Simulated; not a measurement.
A calculation on PtGe₂ (Pnnm, No. 58; start mp-1543) returned equilibrium volume per atom 17.06 Å³/atom, formation enthalpy -0.385 eV/atom.

Task: Which level of theory produced these numbers?
(A) PBE-D3(BJ)
(B) PBE-D4
(C) LDA
(D) PBEsol

Result: C, LDA

The others give: PBEsol 17.43 Å³/atom, -0.382 eV/atom; PBE-D4 17.61 Å³/atom, -0.356 eV/atom; PBE-D3(BJ) 17.57 Å³/atom, -0.354 eV/atom.

Unless a cell is named, each level is at its own relaxed cell (LDA 17.06, PBE-D3(BJ) 17.57, PBE-D4 17.61, PBEsol 17.43 Å³/atom).

Caveats: the relaxation could not lower the start's symmetry, so the cell can be a saddle point above a distorted one (PBEsol, PBE-D4, PBE-D3(BJ), LDA). The program's density-functional and Hartree–Fock values are scalar-relativistic unless marked +SOC, with PAW data made under PBE.

A start named mp-… is a Materials Project structure, which can be a computed phase never made.
